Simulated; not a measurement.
Take W in the bcc (W type) structure (space group Im-3m, No. 229; a = 3.1837 Å) as the base.

(Cell as relaxed with PBE.)

Levels (PAW, earlier PAW set): PBE (420 eV, without spin-orbit coupling); r2SCAN (500 eV, no spin-orbit coupling).

Each level relaxes its own structure.

```csv
base,PBE,r2SCAN
volume per atom,16.13 Å³,15.93 Å³
lattice parameter a,3.184 Å,3.170 Å
band gap,zero,zero
```

Now apply this change: hydrostatic tension (pressure −2 GPa).

| quantity | PBE | r2SCAN |
|---|---|---|
| shortest interatomic distance | 2.763 Å | (withheld) |
| band gap | zero | (withheld) |

Problem. Given the PBE results, estimate those of r2SCAN.

Solution. 
- shortest interatomic distance, r2SCAN: 2.751 Å
- band gap, r2SCAN: zero

PBE's shortest interatomic distance lies 0.012 Å above r2SCAN's (0.4 %); the two agree on the band gap. Neither level is exact; r2SCAN is the comparison here, not a measurement.

Load acts through the strain it causes; cell and atoms are relaxed under it. Stability against distortions was not tested. The final runs are not spin-polarised.
